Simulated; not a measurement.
System: interstitial H in zinc-blende AlSb (charge state -1). The step: a concerted move, in which H travels most; the atom moves 2.04 Å along (0.07, 0.07, 0.31) of the unit cell; the moving atom starts with neighbours Al at 1.60 Å and ends with Al at 1.69 Å. DFT values are from the program (plane-wave PAW, 420 eV unless said) in a cell of 64 host sites, spin-restricted, static, with no finite-size correction. The charge state is imposed; whether it is stable for some Fermi level was not computed. Sites that were not tried may lie lower. The start lies 1.13 eV above the lowest site run (PBE). For the PBE band: the saddle point's order was not checked, and it lies on a symmetry element of the cell, where a band can be held. One k-point does not converge this barrier: in PBE the mesh changes it by more than its one-point value. The one-point rows therefore show only what the functional changes at equal sampling, not the true height of the barrier.

| Level | Forward barrier (eV) | Cost of the band or of the saddle's single point |
|---|---|---|
| PBE, one k-point at (0.250, 0.250, 0.250), band relaxed | 0.03 | about 60 core-minutes (a rough figure) |
| PBE, a 2×2×2 k-point mesh shifted by half a step, same geometries | 0.12 | very roughly 9 core-minutes |
| r2SCAN at 500 eV, one k-point at (0.250, 0.250, 0.250), same geometries | … | around 4 core-minutes (rough) |

### Question
Some entries are withheld; supply them.

### Answer

- r2SCAN at 500 eV, one k-point at (0.250, 0.250, 0.250), same geometries, Forward barrier (eV): 0.01

The program is a first-principles code.
